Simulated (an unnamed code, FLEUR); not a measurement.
A FLEUR input for a self-consistent single point of TaAs (I4_1md, 4 atoms in the cell) (DFT, PBE, all-electron FLAPW (FLEUR), scalar-relativistic valence):

Input of the input generator:

```
TaAs
&input film=f /
-0.2710192364 0.2710192364 0.9236325823
0.2710192364 -0.2710192364 0.9236325823
0.2710192364 0.2710192364 -0.9236325823
11.8255547951
1.0 1.0 1.0

4
73 0.4999700000 0.9999700000 0.5000000000
73 0.7499700000 0.7499700000 0.0000000000
33 0.0826300000 0.5826300000 0.5000000000
33 0.3326300000 0.3326300000 0.0000000000

&comp jspins=1 /
&kpt div1=8 div2=8 div3=8 gamma=t /
&end /
```

```xml
<?xml version="1.0" encoding="UTF-8" standalone="no"?>
<fleurInput fleurInputVersion="0.39">
   <comment>
      TaAs                                                                                                
   </comment>
   <calculationSetup>
      <cutoffs Kmax="3.5" Gmax="14.0" GmaxXC="14.0" numbands="0"/>
      <scfLoop itmax="100" minDistance="0.00001" maxIterBroyd="25" imix="Anderson" alpha="0.05" precondParam="0.0" spinf="2.0"/>
      <coreElectrons ctail="T" frcor="F" kcrel="0" coretail_lmax="0"/>
      <xcFunctional name="pbe" relativisticCorrections="F"/>
      <magnetism jspins="1"/>
      <soc l_soc="F" theta="0.0" phi="0.0" spav="F"/>
      <expertModes spex="0" secvar="F"/>
      <geometryOptimization l_f="T" forcealpha="1.0" forcemix="BFGS" epsdisp="0.00001" epsforce="0.00001"/>
      <ldaU l_linMix="F" mixParam="0.05" spinf="1.0"/>
   </calculationSetup>
   <cell>
      <bzIntegration valenceElectrons="84.0" mode="gauss" fermiSmearingEnergy="0.00367493">
         <kPointListSelection listName="default-1"/>
         <!-- k-points included here -->
         <xi:include xmlns:xi="http://www.w3.org/2001/XInclude" href="kpts.xml"> </xi:include>
      </bzIntegration>
      <!-- symmetry operations included here -->
      <xi:include xmlns:xi="http://www.w3.org/2001/XInclude" href="sym.xml"> </xi:include>
      <bulkLattice scale="1.0">
         <bravaisMatrix>
            <row-1>   -3.2049528305743604     3.2049528305743604    10.9224677125283609</row-1>
            <row-2>    3.2049528305743604    -3.2049528305743604    10.9224677125283609</row-2>
            <row-3>    3.2049528305743604     3.2049528305743604   -10.9224677125283609</row-3>
         </bravaisMatrix>
      </bulkLattice>
   </cell>
   <atomSpecies>
      <species name="Tantalum (Ta)" element="Ta" atomicNumber="73">
         <mtSphere radius="2.27" gridPoints="783" logIncrement="0.017"/>
         <atomicCutoffs lmax="8" lnonsphr="6"/>
         <electronConfig flipSpins="F">
            <coreConfig>(1s1/2) (2s1/2) (2p1/2) (2p3/2) (3s1/2) (3p1/2) (3p3/2) (4s1/2) (3d3/2) (3d5/2) (4p1/2) (4p3/2) (4d3/2) (4d5/2)</coreConfig>
            <valenceConfig>(5s1/2) (5p1/2) (5p3/2) (6s1/2) (4f5/2) (4f7/2) (5d3/2) (5d5/2)</valenceConfig>
            <stateOccupation state="(5d3/2)" spinUp="0.6" spinDown="0.6"/>
            <stateOccupation state="(5d5/2)" spinUp="0.9" spinDown="0.9"/>
         </electronConfig>
         <energyParameters s="6" p="6" d="5" f="5"/>
         <lo type="SCLO" l="0" n="5" eDeriv="0"/>
         <lo type="SCLO" l="1" n="5" eDeriv="0"/>
         <lo type="SCLO" l="3" n="4" eDeriv="0"/>
      </species>
      <species name="Arsenic (As)" element="As" atomicNumber="33">
         <mtSphere radius="2.27" gridPoints="783" logIncrement="0.016"/>
         <atomicCutoffs lmax="8" lnonsphr="6"/>
         <electronConfig flipSpins="F">
            <coreConfig>(1s1/2) (2s1/2) (2p1/2) (2p3/2) (3s1/2) (3p1/2) (3p3/2)</coreConfig>
            <valenceConfig>(4s1/2) (3d3/2) (3d5/2) (4p1/2) (4p3/2)</valenceConfig>
            <stateOccupation state="(4p1/2)" spinUp="0.5" spinDown="0.5"/>
            <stateOccupation state="(4p3/2)" spinUp="1.0" spinDown="1.0"/>
         </electronConfig>
         <energyParameters s="4" p="4" d="3" f="4"/>
      </species>
   </atomSpecies>
   <atomGroups>
      <atomGroup species="Tantalum (Ta)">
         <relPos label="                   1">.4999700000 -.0000300000 1.000/2.000</relPos>
         <relPos label="                   2">-.2500300000 -.2500300000 .0000000000</relPos>
         <force calculate="T" relaxXYZ="TTT"/>
      </atomGroup>
      <atomGroup species="Arsenic (As)">
         <relPos label="                   3">.0826300000 -.4173700000 1.000/2.000</relPos>
         <relPos label="                   4">.3326300000 .3326300000 .0000000000</relPos>
         <force calculate="T" relaxXYZ="TTT"/>
      </atomGroup>
   </atomGroups>
   <output dos="F" band="F" slice="F">
      <checks vchk="F" cdinf="F"/>
      <bandDOS minEnergy="-.5*Htr" maxEnergy="0.5*Htr" sigma="0.015" storeEVData="T"/>
      <vacuumDOS vacdos="F" integ="F" star="F" nstars="0" locx1="0.0" locy1="0.0" locx2="0.0" locy2="0.0" nstm="0" tworkf="0.0"/>
      <unfoldingBand unfoldBand="F" supercellX="1" supercellY="1" supercellZ="1"/>
      <plotting iplot="0" polar="F">
         <plot TwoD="T" vec1="  1.0  0.0  0.0" vec2="  0.0  1.0  0.0" vec3="  0.0  0.0  1.0" zero="  0.0  0.0  0.0" file="plot"/>
      </plotting>
      <chargeDensitySlicing numkpt="0" minEigenval="0.0" maxEigenval="0.0" nnne="0" pallst="F"/>
      <specialOutput eonly="F"/>
      <magneticCircularDichroism mcd="F" energyLo="-10.0" energyUp="0.0"/>
   </output>
  <!-- We include the file relax.xml here to enable relaxations (see documentation) -->
  <xi:include xmlns:xi="http://www.w3.org/2001/XInclude" href="relax.xml"> <xi:fallback/> </xi:include>
</fleurInput>
```

Question: Give the unnamed-code input for the same structure, mesh, smearing and functional.

Answer: This is the input that was run; spellings and numerical settings could be chosen otherwise.

Unnamed-code input:
```yaml
crystal:
  lattice:
    - [-1.695988, 1.695988, 5.779921]
    - [1.695988, -1.695988, 5.779921]
    - [1.695988, 1.695988, -5.779921]
  atoms:
    - { symbol: Ta, position: [0.499970, 0.999970, 0.500000] }
    - { symbol: Ta, position: [0.749970, 0.749970, 0.000000] }
    - { symbol: As, position: [0.082630, 0.582630, 0.500000] }
    - { symbol: As, position: [0.332630, 0.332630, 0.000000] }
kpoints:
  mp_grid: { grid: [8, 8, 8] }
hamiltonian:
  xc: pbe
  pseudopotentials: { paw: { folder: ./paw }, kind: paw }
scf:
  occupations: { method: gaussian, width: 0.0073 Ry }
output:
  forces: true
  eigenvalues: true
  stress: true
```

Basis, cutoffs, solver keys and any potentials are the target program's own. This input uses DFT, PBE, plane waves, PAW files. The width in Ry is rounded to four decimals.

The starting cell comes from a database of computed structures (which also holds hypothetical and non-ambient phases and stackings), without a prior relaxation at this level. Its lattice was rescaled by a random factor within 2.5 % of one.
